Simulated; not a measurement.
Response to strain in CaF2

Take CaF$_{2}$ in the fluorite structure (space group Fm-3m, No. 225) as the base.

```
CELL_PARAMETERS angstrom
      0.00000     2.75548     2.75548
      2.75548     0.00000     2.75548
      2.75548     2.75548     0.00000
ATOMIC_POSITIONS crystal
  Ca 0.00000 0.00000 0.00000
  F  0.75000 0.75000 0.75000
  F  0.25000 0.25000 0.25000
```

Cartesian axes are those of the cell as printed.

Strains are applied to the cell and any free atomic positions relax; under biaxial strain the out-of-plane vector relaxes too.

Computed with Kohn–Sham DFT with the PBE functional, run with PAW and 420 eV plane waves, no spin-orbit coupling.

Candidates:
(a) uniaxial strain ε_xx = −4.61 %
(b) uniaxial strain ε_xx = −2.60 %
(c) biaxial strain +2.43 %, plane normal [001], relaxed out of plane
(d) strain tensor (xx, yy, zz, yz, xz, xy) = (−0.72, −0.90, +0.34, +0.46, −0.79, +0.24) %

Notes on the quantities. energy relative to the base: free energy F.

Task: Order them by energy relative to the base, highest first.

Result: (a) uniaxial strain ε_xx = −4.61 % (+15 meV/atom), (c) biaxial strain +2.43 %, plane normal [001], relaxed out of plane (+8.5 meV/atom), (b) uniaxial strain ε_xx = −2.60 % (+4.7 meV/atom), (d) strain tensor (xx, yy, zz, yz, xz, xy) = (−0.72, −0.90, +0.34, +0.46, −0.79, +0.24) % (+1.5 meV/atom)

Stability against distortions was not tested. The base started in Pca2_1 and relaxed to Fm-3m at this level.
